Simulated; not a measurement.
A structure of ZrSe2 on ZrSe2 (ZrSe2 octahedral (1T); facing atoms over hollows or bridges) off equilibrium:

```yaml
crystal:
  lattice:
    - [3.75505, 0.00000, 0.00000]
    - [-1.87752, 3.25197, 0.00000]
    - [0.00000, 0.00000, 27.62000]
  atoms:
    - { symbol: Se, position: [0.66667, 0.33333, 0.32585] }
    - { symbol: Zr, position: [0.00000, 0.00000, 0.38306] }
    - { symbol: Se, position: [0.33333, 0.66667, 0.44026] }
    - { symbol: Se, position: [0.50000, 0.00000, 0.55974] }
    - { symbol: Zr, position: [0.16667, 0.33333, 0.61694] }
    - { symbol: Se, position: [0.83333, 0.66667, 0.67415] }
```

Level of theory: PBE+D3(BJ) (plane waves to 420 eV, PAW). Spin–orbit coupling is left out. Its k-point mesh 9×9×1, Fermi–Dirac width 0.01 eV. A dipole correction is on.

Task: What forces act on the atoms (eV/Å, in the order given)?

Result: 
```json
[
 {"atom": "Se1", "Fx": "0.000", "Fy": "-0.010", "Fz": "-0.138"},
 {"atom": "Zr2", "Fx": "0.000", "Fy": "-0.002", "Fz": "0.051"},
 {"atom": "Se3", "Fx": "0.000", "Fy": "-0.037", "Fz": "0.111"},
 {"atom": "Se4", "Fx": "0.000", "Fy": "0.040", "Fz": "-0.113"},
 {"atom": "Zr5", "Fx": "0.000", "Fy": "-0.001", "Fz": "-0.048"},
 {"atom": "Se6", "Fx": "0.000", "Fy": "0.011", "Fz": "0.136"}
]
```
